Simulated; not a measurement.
The reference is KNbO$_{3}$ (space group P4mm, No. 99; a = 3.969 Å, c = 4.067 Å).

Levels (PAW): PBEsol (420 eV, spin-orbit coupling left out); PBEsol+SOC (420 eV, spin-orbit coupling included).

The geometry is relaxed with PBEsol.

| Quantity | Result |
|---|---|
| PBEsol smallest direct gap | 2.43 eV |
| PBEsol pressure | 0.00 GPa |
| PBEsol band gap | 1.57 eV |

### Question
How does going to PBEsol+SOC change the smallest direct gap, pressure and band gap?

### Answer
The smallest direct gap decreases by 0.03 eV (2.43 eV → 2.40 eV); the pressure is nearly the same (0.00 GPa against -0.01 GPa); the band gap stays essentially unchanged (1.57 eV against 1.56 eV).

Single points use the geometry relaxed with PBEsol. The spin-orbit shifts are approximate. Whether these cells are dynamically stable was not tested. This is not the structure that KNbO3 has at room temperature and ambient pressure.
